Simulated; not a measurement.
**Os, response to strain**

The reference is Os in the hcp (Mg type) structure (space group P6_3/mmc, No. 194; a = 2.729 Å, c = 4.309 Å; relaxed with 0.1 eV smearing).

Strains are applied to the cell and any free atomic positions relax.

Level of theory: PBEsol, no spin-orbit coupling.

Candidates:
(a) isotropic strain +0.50 %
(b) isotropic strain +2.00 %
(c) isotropic strain +3.00 %

Notes on the quantities. energy relative to the base: free energy F.

### Question
By about how many meV/atom does each strain raise the energy relative to the base?

### Answer
(a) isotropic strain +0.50 % (+4.1 meV/atom), (b) isotropic strain +2.00 % (+63 meV/atom), (c) isotropic strain +3.00 % (+136 meV/atom)

Whether these cells are dynamically stable was not tested. The final runs are not spin-polarised.
